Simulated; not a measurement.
**Worked sum: formation energy of the neutral V_N in AlN (wurtzite, P6₃mc)**

We look at the formation energy of the neutral V_N in AlN (wurtzite, P6₃mc). Reaction: 36 AlN (wurtzite) → cell A + 1/2 N2 (gas).

A: a supercell of 72 sites of AlN (wurtzite, P6₃mc) with one empty N site amid 4 Al; an odd number of electrons; spin state with PBE: net moment 1.0 μB a cell.

The program with PAW potentials; structures come from PBE relaxations, nuclei static, no net charge. The program runs with its default PAW set. Larger cells are relaxed from a start prepared with the learned potential CHGNet, on a coarser mesh till forces fall under 0.03 eV/Å, which some starts already meet. A dispersion term (D3(BJ), or D4 for r2SCAN) was computed beside these levels and is taken off wherever the name lacks it. Spin states are those reached from the starting moments, not proven ground states. Mesh and cell size may move defect energies by 0.1 eV or more. The value holds for the reservoirs listed; other chemical potentials shift it.

Total energies of the cells in eV, at zero smearing width. They compare only within one column; the weights balance every element.

```csv
cell,atoms,weight,PBE
A: AlN:V_N,71,+1,-32883.36930
AlN (wurtzite),72,−1,-33273.14154
N2 (gas),2,+1/2,-768.02626
```

PBE: (-32883.36930) − (-33273.14154) + 1/2 × (-768.02626) = 5.759 eV.

What follows from the PBE value: The value above is the N-rich limit, with N2 (gas) as reservoir. The host forms with -1.37 eV/atom at this level, so before it gives way to its other element Δμ(N) can go down to -1.37 × 2 = -2.74 eV (other compounds may narrow the range). The defect releases 1 N, so the N-poor limit is 5.76 + 1 × (-2.74) = 3.02 eV.
